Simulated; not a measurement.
Consider MoSi2 (space group I4/mmm, No. 139; a = 3.2022 Å, c = 7.8195 Å). Axes: x, y, z lie along a, b, c of the conventional cell.

Level of theory: r2SCAN, PAW, 500 eV (no SOC), earlier PAW set.

Before the change:

* **Pressure**: 0.0 GPa
* **Shortest interatomic distance**: 2.576 Å
* **Band gap**: zero

Perturbation: uniaxial strain ε_yy = +1.23 %, all other strain components held at zero; the atoms relax in the strained cell.

Task: What does the calculation give for the pressure after the change?

Result: The pressure (mean of the normal stresses, compression positive) goes from zero to -2.5 GPa.

Task: How does this affect the energy relative to the base?

Result: The energy rises by 2.6 meV/atom.

Task: What does the calculation give for the shortest interatomic distance after the change?

Result: The shortest interatomic distance falls by 0.002 Å to 2.574 Å.

Task: Predict the new band gap.

Result: The band gap remains zero.

Both cells were run on a 14×14×14 k-mesh with 0.05 eV Fermi–Dirac smearing. Whether these cells are dynamically stable was not tested. All final runs are without spin polarisation.
